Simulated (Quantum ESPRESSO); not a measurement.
Input and output of a dielectric-response calculation for ZnS (F-43m, 2 atoms in the cell) (Quantum ESPRESSO).

Method of the run: PBE, PseudoDojo standard norm-conserving (PBE) pseudopotentials (plane waves; Quantum ESPRESSO 7.5).

```xyz
2
Lattice="0.0000 2.7185 2.7185 2.7185 0.0000 2.7185 2.7185 2.7185 0.0000" Properties=species:S:1:pos:R:3 pbc="T T T"
Zn     0.0000     0.0000     0.0000
S      1.3593     1.3593     1.3593
```

Reference input (self-consistent single point, DFT, PBE, plane waves, PseudoDojo standard norm-conserving (PBE) pseudopotentials): ecutwfc = 85 Ry; occupations = smearing; smearing = fermi-dirac; degauss = 0.00147 Ry; potentials = {Zn: Zn.upf, S: S.upf}; K_POINTS = automatic 8 8 8 0 0 0; conv_thr = 1e-09 Ry. This run's input differs from it in these lines:

```diff
@@ -13,5 +13,4 @@
  ecutwfc = 85
- occupations = 'smearing'
- smearing = 'fermi-dirac'
- degauss = 0.00147
+ occupations = 'fixed'
+ nbnd = 19
 /
@@ -27,3 +26,3 @@
 K_POINTS automatic
-8 8 8  0 0 0
+7 7 7  0 0 0
 CELL_PARAMETERS angstrom
```

Step 2 (ph.x):

```fortran
phonons at the zone centre
&inputph
 prefix = 'scf'
 outdir = './tmp'
 tr2_ph = 1.0d-14
 trans = .false.
 epsil = .true.
 zeu = .true.
/
0.0 0.0 0.0
```

The program printed (abridged):

Output of step 1:

```
     Self-consistent Calculation

     iteration #  1     ecut=    85.00 Ry     beta= 0.70

     Threshold (ethr) on eigenvalues was too large:
     Diagonalizing with lowered threshold

     total energy              =    -440.17270806 Ry
     estimated scf accuracy    <       0.10054871 Ry

     iteration #  2     ecut=    85.00 Ry     beta= 0.70

     total energy              =    -440.20120774 Ry
     estimated scf accuracy    <       0.05051326 Ry

     iteration #  3     ecut=    85.00 Ry     beta= 0.70

     total energy              =    -440.21198077 Ry
     estimated scf accuracy    <       0.00051086 Ry

   [... 3 blocks of this kind left out ...]

     iteration #  7     ecut=    85.00 Ry     beta= 0.70

     total energy              =    -440.21211853 Ry
     estimated scf accuracy    <       0.00000003 Ry

     iteration #  8     ecut=    85.00 Ry     beta= 0.70
     End of self-consistent calculation

     highest occupied, lowest unoccupied level (ev):     7.0398    9.0737

!    total energy              =    -440.21211854 Ry
     estimated scf accuracy    <          3.0E-11 Ry

     convergence has been achieved in   8 iterations

     Forces acting on atoms (cartesian axes, Ry/au):

     atom    1 type  1   force =     0.00000000   -0.00000000    0.00000000
     atom    2 type  2   force =    -0.00000000   -0.00000000    0.00000000

     Total force =     0.000000     Total SCF correction =     0.000000

          total   stress  (Ry/bohr**3)                   (kbar)     P=        2.37
   0.00001611   0.00000000  -0.00000000            2.37        0.00       -0.00
  -0.00000000   0.00001611  -0.00000000           -0.00        2.37       -0.00
  -0.00000000  -0.00000000   0.00001611           -0.00       -0.00        2.37

   JOB DONE.
```

Output of step 2:

```
     Reading xml data from directory:

     ./tmp/scf.save/

     G-vector sticks info
     --------------------
     sticks:   dense  smooth     PW     G-vecs:    dense   smooth      PW
     Sum        1237    1237    361                28763    28763    4573

     Reading collected, re-writing distributed wavefunctions in ./tmp/

     Number and degeneracy of irreps per q-point
       N         xq(1)         xq(2)         xq(3)   N irreps
       1   0.000000000   0.000000000   0.000000000       2
        3   3

     Calculation of q =    0.0000000   0.0000000   0.0000000

     phonons at the zone centre

     bravais-lattice index     =            0
     lattice parameter (alat)  =       7.2652  a.u.
     unit-cell volume          =     271.1606 (a.u.)^3
     number of atoms/cell      =            2
     number of atomic types    =            2
     kinetic-energy cut-off    =      85.0000  Ry
     charge density cut-off    =     340.0000  Ry
     convergence threshold     =      1.0E-14
     beta                      =       0.7000
     number of iterations used =            4
     Exchange-correlation= PBE
                           (   1   4   3   4   0   0   0)

     crystal axes: (cart. coord. in units of alat)
               a(1) = (  0.0000  0.7071  0.7071 )
               a(2) = (  0.7071  0.0000  0.7071 )
               a(3) = (  0.7071  0.7071  0.0000 )

     reciprocal axes: (cart. coord. in units 2 pi/alat)
               b(1) = ( -0.7071  0.7071  0.7071 )
               b(2) = (  0.7071 -0.7071  0.7071 )
               b(3) = (  0.7071  0.7071 -0.7071 )

     Atoms inside the unit cell:

     Cartesian axes

     site n.  atom      mass           positions (alat units)
        1  Zn     65.3800   tau(    1) = (    0.00000    0.00000    0.00000  )
        2  S      32.0600   tau(    2) = (    0.35355    0.35355    0.35355  )

     25 Sym.Ops. (with q -> -q+G )

     G cutoff =  454.5834  (  28763 G-vectors)     FFT grid: ( 45, 45, 45)
     number of k points=    20
                       cart. coord. in units 2pi/alat
        k(    1) = (   0.0000000   0.0000000   0.0000000), wk =   0.0058309
        k(    2) = (   0.1010153   0.1010153  -0.1010153), wk =   0.0466472
        k(    3) = (   0.2020305   0.2020305  -0.2020305), wk =   0.0466472
   [... 17 lines left out ...]

     ./Zn.upf
     Pseudo is Norm-conserving + core correction, Zval = 20.0
     Using radial grid of 1326 points,  6 beta functions with:

     ./S.upf
     Pseudo is Norm-conserving + core correction, Zval =  6.0
     Using radial grid of 1148 points,  6 beta functions with:

     Mode symmetry, T_d (-43m)  point group:

     Electric field:
     Dielectric constant
     Born effective charges as d Force / d E

     Atomic displacements:
     There are    2 irreducible representations

     Representation     1      3 modes -  To be done

     Representation     2      3 modes -  To be done

     Electric Fields Calculation

      iter #   1   av.it.:   9.3
      thresh= 1.000E-02 alpha_mix =  0.700 |ddv_scf|^2 =  1.214E-07

      iter #   2   av.it.:  17.8
      thresh= 3.484E-05 alpha_mix =  0.700 |ddv_scf|^2 =  1.639E-08

   [... 3 blocks of this kind left out ...]

      iter #   6   av.it.:  18.0
      thresh= 5.734E-08 alpha_mix =  0.700 |ddv_scf|^2 =  4.318E-15

     End of electric fields calculation

          Dielectric constant in cartesian axis

          (       6.191147055       0.000000000       0.000000000 )
          (       0.000000000       6.191147055       0.000000000 )
          (       0.000000000       0.000000000       6.191147055 )

          Effective charges (d Force / dE) in cartesian axis without acoustic sum rule applied (asr)

           atom    1  Zn    Mean Z*:        2.02668
      Ex  (        2.02668       -0.00000        0.00000 )
      Ey  (       -0.00000        2.02668        0.00000 )
      Ez  (        0.00000        0.00000        2.02668 )
           atom    2  S     Mean Z*:       -2.06116
      Ex  (       -2.06116        0.00000       -0.00000 )
      Ey  (        0.00000       -2.06116        0.00000 )
      Ez  (       -0.00000        0.00000       -2.06116 )

          Effective charges Sum: Mean:       -0.03448
             -0.03448       -0.00000        0.00000
             -0.00000       -0.03448        0.00000
             -0.00000        0.00000       -0.03448

          Effective charges (d Force / dE) in cartesian axis with asr applied:
           atom    1  Zn    Mean Z*:        2.04392
      E*x (        2.04392       -0.00000        0.00000 )
      E*y (       -0.00000        2.04392        0.00000 )
      E*z (        0.00000        0.00000        2.04392 )
           atom    2  S     Mean Z*:       -2.04392
      E*x (       -2.04392        0.00000       -0.00000 )
      E*y (        0.00000       -2.04392       -0.00000 )
      E*z (       -0.00000        0.00000       -2.04392 )
   JOB DONE.
```

The run converged in 8 iterations. 

Summary of the result:
| Property | Result |
|---|---|
| Free energy E − TS | -5989.3910 eV |
| Top of the valence band (on the code's own zero) | 7.04 eV |
| Gap on the k-point mesh | 2.03 eV |
| Pressure | 0.24 GPa |
| ε∞ at this k-point mesh, which may be far from converged in small-gap cells (xx, yy, zz) | 6.19, 6.19, 6.19 |
| Born charges at this mesh (mean of the diagonal, e) | Zn 2.04, S -2.04 |

The starting cell has typed, rounded lattice constants, without a prior relaxation at this level. Its lattice was rescaled by up to half a per cent.
